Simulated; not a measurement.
The parent structure is AlAs in the zinc blende structure (space group F-43m, No. 216; a = 5.6780 Å).

The values are results of an electronic-structure code, r2SCAN, PAW, cutoff 500 eV, no spin-orbit coupling, not measurements.

Before the change:

| Property | Result |
|---|---|
| Width of the top valence band | 2.85 eV |
| Valley order | X along ⟨100⟩ 1.82 eV; L along ⟨111⟩ 2.62 eV; Γ 2.63 eV |
| Hole mass | 0.14, 0.48, 0.48 mₑ (at Γ) |

Modification: cell and atoms relaxed at a pressure of 4.2 GPa.

**Question.** What happens to the width of the top valence band, valley order and hole mass?

**Answer.** The width of the top valence band goes up by 0.169 eV (2.85 eV → 3.01 eV); the valley order (the lowest conduction-band minima on the path, energy above the VBM, named in the base's zone) goes from X along ⟨100⟩ 1.82 eV; L along ⟨111⟩ 2.62 eV; Γ 2.63 eV to X along ⟨100⟩ 1.74 eV; L along ⟨111⟩ 2.83 eV; Γ 3.06 eV; the hole mass (degenerate bands, along [100]) changes from 0.14, 0.48, 0.48 mₑ (at Γ) to 0.15, 0.46, 0.46 mₑ (at Γ).

The levels and masses belong to the bands next to the band gap. Load acts through the strain it causes; cell and atoms are relaxed under it. Effective masses come from finite differences of ±0.01 Å⁻¹. Stability against distortions was not tested. Tetrahedral semiconductors of this kind turn to denser phases somewhere between about 1 and 50 GPa; those were not computed, so compressed cells here can lie past the real transition.
